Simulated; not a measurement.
KCdF₃ (Pm-3m, No. 221, 5 atoms in the cell; start mp-10175) was calculated with dielectric-dependent PBEsol hybrid (PAW).

Run with plane-wave cutoff 460 eV, 6×6×6 k mesh, Fermi–Dirac smearing 0.01 eV, exact-exchange fraction 0.422 as found, scalar-relativistic PAW data made under PBE.

Cell (relaxed with PBEsol):

CdKF3 is modelled in the cubic space group Pm-3m (No. 221), the cubic perovskite structure, Pearson symbol cP5. Lattice parameters: a = b = c = 4.386 Å, α = β = γ = 90.00°. K on 1a has 12 F at 3.101 Å (cuboctahedral). Cd on 1b sees 6 F at 2.193 Å (octahedral). F on 3c sees 2 Cd at 2.193 Å and 4 K at 3.101 Å (octahedral). (Neighbours: up to the widest gap in distance over summed covalent radii, below 1.35, at either atom; cation-cation and far metal-metal contacts left out.)

### Question
What does this level give for the band gap and smallest direct gap on the k points sampled?

### Answer

- band gap: 7.71 eV (on the SCF k mesh)
- smallest direct gap on the k points sampled: 9.82 eV

Note: cell and atoms aren't relaxed at this level (pressure -1.9 GPa).

Spin–orbit coupling is not included.

Computed values are for the static lattice.

A start named mp-… is a Materials Project structure, which need not be a measured phase.

The program is a first-principles code.
